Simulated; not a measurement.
Cubic perovskite CsPbF₃, treated with dielectric-dependent PBEsol hybrid (PAW).

Run with plane-wave cutoff 460 eV, 6×6×6 k mesh, Fermi–Dirac smearing 0.01 eV, scalar-relativistic PAW data made under PBE.

Cell (relaxed with PBEsol):

Space group Pm-3m (No. 221); a = b = c = 4.814 Å, α = β = γ = 90.00°

```csv
atom,site,symmetry,x,y,z
Cs,1b,m-3m,0.5000,0.5000,0.5000
Pb,1a,m-3m,0.0000,0.0000,0.0000
F,3d,4/mm.m,0.0000,0.0000,0.5000
```

Question: Estimate the band gap and Γ–Γ gap that the calculation returns.

Answer: 
band gap: 4.88 eV (on the SCF k mesh)
Γ–Γ gap: 11.54 eV

Note: cell and atoms aren't relaxed at this level (pressure -0.6 GPa).

Spin–orbit coupling is not included; with these elements it can move the gap by several tenths of an eV or more.

Static lattice: no zero-point or thermal effects.
